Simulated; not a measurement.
Base system: Pd in the fcc (Cu type) structure (space group Fm-3m, No. 225; a = 3.9428 Å). Axes: x, y, z lie along the cube axes.

The values are results of DFT with PBE, PAW potentials and a 420 eV plane-wave cutoff, without spin-orbit coupling, not measurements.

Before the change:

- Shortest interatomic distance = 2.788 Å
- Pressure = 0.0 GPa

It is then changed as follows: uniaxial strain ε_zz = −0.66 %, all other strain components held at zero; the atoms relax in the strained cell.

**Question.** Estimate the effect on the energy relative to the base.

**Answer.** The energy increases by 0.4 meV/atom.

**Question.** Estimate the effect on the shortest interatomic distance.

**Answer.** The shortest interatomic distance falls by 0.009 Å to 2.779 Å.

**Question.** Predict the new pressure.

**Answer.** The pressure (mean of the normal stresses, compression positive) goes from zero to 1.1 GPa.

Without a gap, meshes like the base's 20×20×20 leave anisotropic stresses uncertain by several tenths of a GPa, and small strain energies with them. No phonon test of stability was made. The final runs are not spin-polarised.
